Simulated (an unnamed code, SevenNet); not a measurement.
## Formation enthalpy of BaSi2 (P-3m1, No. 164, 3 atoms in the cell; start mp-7655; a measured phase of this formula has another space group) at several levels of theory

No measured value is used here.

| level (code) | value (eV/atom) |
|---|---|
| SevenNet-l3i5 | -0.359 |
| LDA (unnamed code) | -0.457 |
| PBE (unnamed code) | -0.370 |
| PBEsol (unnamed code) | -0.435 |
| PBE-D4 (unnamed code) | -0.387 |

Density-functional levels without +SOC have no spin–orbit coupling, which shifts binding energies of heavy elements. SevenNet-l3i5, LDA, PBE, PBEsol, PBE-D4: the relaxation could not lower the start's symmetry, so the cell can be a saddle point above a distorted one. PBE-D4: a distance lies near a switch of the dispersion term, which can move the cell. Each level is taken at its own relaxed cell. The unnamed code's density-functional and Hartree–Fock values are scalar-relativistic unless marked +SOC, with PAW data made under PBE.

Machine-learned potentials (SevenNet-l3i5) are trained on DFT data: a solid inside that data is no test of them.

A start named mp-… is a Materials Project structure, which need not be a measured phase.

The unnamed code is a program for electronic structure.
